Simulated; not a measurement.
**Do energy and pressure agree? Two volumes of BAs (R3m, 2 atoms in the cell)**

```yaml
crystal:
  lattice:
    - [0.00000, 2.38283, 2.38283]
    - [2.38283, 0.00000, 2.38283]
    - [2.38283, 2.38283, 0.00000]
  atoms:
    - { symbol: B, position: [0.00606, 0.00606, 0.00606] }
    - { symbol: As, position: [0.25000, 0.25000, 0.25000] }
```

Level of theory: PBE, PAW files (plane waves).

Settings: basis.ecutwfc = 1010 eV; kpoints.mp_grid.grid = 9 9 9; hamiltonian.xc = pbe; hamiltonian.pseudopotentials = {kind: paw} (the program's default PAW files); scf.occupations.method = fermi_dirac; scf.occupations.width = 0.02 eV. This cutoff ends a ladder whose last two steps agree within 1 meV/atom.

The second cell is the first with its lattice scaled by 0.98, at the same fractional positions.

The starting cell has typed, rounded lattice constants, without a prior relaxation at this level. Its lattice was rescaled by up to half a per cent. One atom was moved a little off its site on purpose. The program's pressure includes its estimate of the finite-basis (Pulay) stress.

| cell | volume (Å³/atom) | pressure (GPa) | F less the first cell's (meV/atom) |
|---|---|---|---|
| first | 13.5294 | 3.97 | 0.00 |
| second | 12.7338 | 14.03 | ? |

Task: Estimate the energy of the second cell from the pressures, and the bulk modulus between the two volumes.

Result: With P = −dF/dV, the trapezoid gives ΔF ≈ −(P₁ + P₂)/2 · ΔV = −(9.000 GPa) · (-0.7956 Å³) = 44.69 meV/atom (1 eV/Å³ = 160.22 GPa). The modulus at fixed fractional positions is B = −ΔP/Δln V = 166 GPa, a mean over the interval; zero pressure lies outside it, so this is not the modulus at equilibrium. P(V) is curved, so the trapezoid lies high by about |ΔV|³·B·(1 + B′)/(12·V̄²) = 1.26 meV/atom for an assumed B′ = 4, which leaves 43.43 meV/atom. The runs gave 43.47 meV/atom, a miss of 0.04 meV/atom. Cases were kept where this miss is small, so the page shows the method and is no test of it.

Left out of this page: 15 runs of the series outside the window shown, repeating another row's setting, or not comparable.

Keys are those of the program.
